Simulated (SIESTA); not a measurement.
## A short convergence ladder for LaAlO3 (P4mm, 5 atoms in the cell)

```
LaAlO3
1.0
    3.82905     0.00000     0.00000
    0.00000     3.82905     0.00000
    0.00000     0.00000     3.82905
La Al O
1 1 3
Cartesian
  0.00000   0.00000   0.05000
  1.91453   1.91453   1.91453
  1.91453   0.00000   1.91453
  0.00000   1.91453   1.91453
  1.91453   1.91453   0.00000
```

Base method: GGA PBE, numerical atomic orbitals DZP, PseudoDojo PBE standard norm-conserving potentials (rewritten from UPF to PSML) (SIESTA 5.4.2).

Base settings: XC.functional = GGA; XC.authors = PBE; potentials = PseudoDojo PBE standard; PAO.BasisSize = DZP; PAO.EnergyShift = 0.01 Ry; MeshCutoff = 300 Ry; kgrid.MonkhorstPack = 3 3 3; OccupationFunction = FD; ElectronicTemperature = 20 meV; MaxSCFIterations = 150.

**The width of Fermi-Dirac smearing**

The mesh stays at the base's, so the ladder's end is converged at best in this setting alone.

Only quantities that move along the ladder and can be compared are tabulated; the gap is left out on so coarse a mesh.

| ElectronicTemperature | free energy less the last step's (meV/atom) | pressure (GPa) | largest difference of a force vector from the last step's (eV/Å) |
|---|---|---|---|
| 1000 meV | -115.22 | 2.97 | 0.072 |
| 500 meV | -5.33 | -0.97 | 0.015 |
| 200 meV | -0.01 | -1.16 | 0.000 |
| 100 meV | 0.00 | -1.16 | 0.000 |

Widest ElectronicTemperature that holds the pressure within 0.05 GPa of the last step, with all finer ones: 200 meV; the step before is off by 0.19 GPa.

Widest ElectronicTemperature that holds the free energy within 2 meV/atom of the last step, with all finer ones: 200 meV; the step before is off by 5.3 meV/atom.

Widest ElectronicTemperature that holds the forces within 0.005 eV/Å of the last step, with all finer ones: 200 meV; the step before is off by 0.015 eV/Å.

On the base run: the starting cell has typed, rounded lattice constants, without a prior relaxation at this level. Its lattice was rescaled by up to half a per cent. One atom was moved a little off its site on purpose. Values carry the incompleteness of an atom-centred basis.
